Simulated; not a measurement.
Data:

```yaml
crystal:
  lattice:
    - [0.00000, 3.27453, 3.22542]
    - [3.27453, 0.00000, 3.22542]
    - [3.27453, 3.27453, 0.00000]
  atoms:
    - { symbol: K, position: [0.00000, 0.00000, 0.00000] }
    - { symbol: Br, position: [0.50000, 0.50000, 0.50000] }
```

No spin polarisation.

Method: PBEsol/PAW, no spin-orbit coupling. Γ-centred 9×9×9 mesh, Fermi–Dirac width 0.05 eV.

Predict the valence-band top at Γ and band gap.


- Valence-band top at Γ (three highest levels, from the VBM) = 0.00, -0.01, -0.01 eV
- Band gap = 4.37 eV

The cells carry an imposed strain or load. No phonon test of stability was made. The cell was made from KBr in the rock salt structure (space group Fm-3m, No. 225) by this change: uniaxial strain ε_zz = −1.50 %.
